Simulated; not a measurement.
**MgS, alloy series**

The parent structure is MgS in the rock salt structure (space group Fm-3m, No. 225).

```
CELL_PARAMETERS angstrom
      0.00000     2.61485     2.61485
      2.61485     0.00000     2.61485
      2.61485     2.61485     0.00000
ATOMIC_POSITIONS crystal
  S  0.00000 0.00000 0.00000
  Mg 0.50000 0.50000 0.50000
```

The other end (x = 1) is MgSe in the rock salt structure (space group Fm-3m, No. 225): 20.89 Å³/atom, gap 1.77 eV.

Se replaces a fraction x of S; each row is one arrangement (x, atoms in the cell, starting space group or random), fully relaxed.

All numbers come from plane-wave PAW DFT at the PBE level (unnamed code 420 eV), scalar-relativistic without spin-orbit coupling.

| change | volume per atom | mixing energy |
|---|---|---|
| base | 17.88 Å³ | – |
| x(Se) = 0.333, 6 atoms, I4/mmm | 18.91 Å³ | +15 meV/atom |
| x(Se) = 0.333, 6 atoms, Immm | 18.88 Å³ | +11 meV/atom |
| x(Se) = 0.5, 8 atoms, Pmmn | 19.37 Å³ | +11 meV/atom |
| x(Se) = 0.667, 6 atoms, Immm | 19.88 Å³ | +10 meV/atom |
| x(Se) = 0.667, 6 atoms, I4/mmm | 19.91 Å³ | +13 meV/atom |
| x(Se) = 0.75, 8 atoms, P4/mmm | 20.16 Å³ | +12 meV/atom |
| x(Se) = 0.75, 8 atoms, Cmmm | [?] | +12 meV/atom |

**Question.** Fill in the withheld entries from the trend.

**Answer.** 
- x(Se) = 0.75, 8 atoms, Cmmm, volume per atom: 20.13 Å³

These are small ordered cells, not random alloys; other orderings at the same x differ. Whether these cells are dynamically stable was not tested.
